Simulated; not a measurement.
Worked example: self-consistent single point of a sheet of ZrSe₂ (3 atoms in the cell) in the unnamed code.

Level of theory: PBE, PAW files (plane waves; the unnamed code).

The change in words: lattice scaled in the plane by 0.98. Reference geometry:
```yaml
crystal:
  lattice:
    - [3.73673, 0.00000, 0.00000]
    - [-1.86837, 3.23611, 0.00000]
    - [0.00000, 0.00000, 17.09987]
  atoms:
    - { symbol: Zr, position: [0.00000, 0.00000, 0.50000] }
    - { symbol: Se, position: [0.33333, 0.66667, 0.59064] }
    - { symbol: Se, position: [0.66667, 0.33333, 0.40936] }
```

Reference input (self-consistent single point, DFT, PBE, plane waves, PAW files): kpoints.mp_grid.grid = 7 7 1; hamiltonian.xc = pbe; hamiltonian.pseudopotentials = {kind: paw} (the program's default PAW files); scf.occupations.method = gaussian; scf.occupations.width = 0.136 eV. This run's input differs from it in these lines:

```diff
@@ -3,4 +3,4 @@
   lattice:
-    - [3.73673300, 0.00000000, 0.00000000]
-    - [-1.86836700, 3.23610600, 0.00000000]
+    - [3.66199800, 0.00000000, 0.00000000]
+    - [-1.83100000, 3.17138400, 0.00000000]
     - [0.00000000, 0.00000000, 17.09987000]
```

Log, with long lists cut:

```
   [... lines left out ...]
SCF 1 converged in 6 iterations: F = -15125.868277 eV  dr2 = 6.29e-9
Free energy (F): -15125.868277 eV
Internal energy: -15125.865468 eV  (E = F + TS)
E sigma→0 (E₀):  -15125.866872 eV
Entropy (-TS):   -0.002810 eV (-0.937 meV/atom)
Fermi energy:    0.263876 eV
--- Forces (eV/Å), atoms counted from 1 ---
  atom   1  Zr     0.00000000     0.00000000     0.00000000
  atom   2  Se     0.00000000     0.00000000     1.06181193
  atom   3  Se    -0.00000000    -0.00000000    -1.06181193
--- Stress (GPa, compression-positive) ---
        3.424005       0.000000      -0.000000
        0.000000       3.424005      -0.000000
       -0.000000      -0.000000       2.655517
  P = ⅓ Tr σ = 3.1678 GPa (31.678 kbar)
  The stress holds the Pulay correction. Without it, at fixed plane waves, as pw.x and ABINIT print it: P = 3.1607 GPa
```

The run converged in 6 iterations. Against the reference run the free energy goes up by 43.3 meV/atom and the largest force goes from 0.628 to 1.062 eV/Å.

The starting cell was generated: these elements placed on a structure prototype, without a prior relaxation; it need not be a known phase or ordering of this composition. Its lattice was rescaled in the plane by a random factor within 2.5 % of one. For this run, on top of that: lattice scaled in the plane by 0.98. Forces in this geometry exceed 1 eV/Å.

Keys are those of the unnamed code.
